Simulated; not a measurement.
```yaml
crystal:
  lattice:
    - [4.08831, 0.00000, 0.00000]
    - [0.00000, 4.08831, 0.00000]
    - [0.00000, 0.00000, 39.97322]
  atoms:
    - { symbol: Zn, position: [0.00000, 0.00000, 0.99874] }
    - { symbol: Te, position: [0.50000, 0.00000, 0.03996] }
    - { symbol: Zn, position: [0.50000, 0.50000, 0.08105] }
    - { symbol: Te, position: [0.00000, 0.50000, 0.12223] }
    - { symbol: Zn, position: [0.00000, 0.00000, 0.16341] }
    - { symbol: Te, position: [0.50000, 0.00000, 0.20459] }
    - { symbol: Zn, position: [0.50000, 0.50000, 0.24579] }
    - { symbol: Te, position: [0.00000, 0.50000, 0.28697] }
    - { symbol: Zn, position: [0.00000, 0.00000, 0.32820] }
    - { symbol: Te, position: [0.50000, 0.00000, 0.36935] }
    - { symbol: Zn, position: [0.50000, 0.50000, 0.41064] }
    - { symbol: Te, position: [0.00000, 0.50000, 0.45145] }
    - { symbol: Cd, position: [0.00000, 0.00000, 0.49950] }
    - { symbol: Se, position: [0.50000, 0.00000, 0.54160] }
    - { symbol: Cd, position: [0.50000, 0.50000, 0.58387] }
    - { symbol: Se, position: [0.00000, 0.50000, 0.62595] }
    - { symbol: Cd, position: [0.00000, 0.00000, 0.66815] }
    - { symbol: Se, position: [0.50000, 0.00000, 0.71025] }
    - { symbol: Cd, position: [0.50000, 0.50000, 0.75242] }
    - { symbol: Se, position: [0.00000, 0.50000, 0.79453] }
    - { symbol: Cd, position: [0.00000, 0.00000, 0.83667] }
    - { symbol: Se, position: [0.50000, 0.00000, 0.87879] }
    - { symbol: Cd, position: [0.50000, 0.50000, 0.92090] }
    - { symbol: Se, position: [0.00000, 0.50000, 0.96336] }
```

Calculation: PBE (plane waves to 420 eV, PAW). Spin–orbit coupling is left out; with elements this heavy it can move edges by tenths of an eV. Its k-point mesh 6×6×1, Fermi–Dirac width 0.01 eV.

Question: This cell holds two materials in layers. Name them, and give its gap.

Answer: A (001) superlattice of 6 double layers of ZnTe and 6 of CdSe (both in the zinc blende type), in-plane lattice that of InP strained by -3 %; the cell holds Zn6Te6Cd6Se6; its two interfaces are unlike, and offsets are their mean (CdSe held in this type, which need not be the stable form).
- strain of bulk ZnTe held on this lattice, in plane and along the normal: -6.44 %, then +6.63 %
- strain of bulk CdSe held on this lattice, in plane and along the normal: -6.69 %, then +8.76 %
- PBE gap of the superlattice over the mesh and listed points off it: 0.06 eV
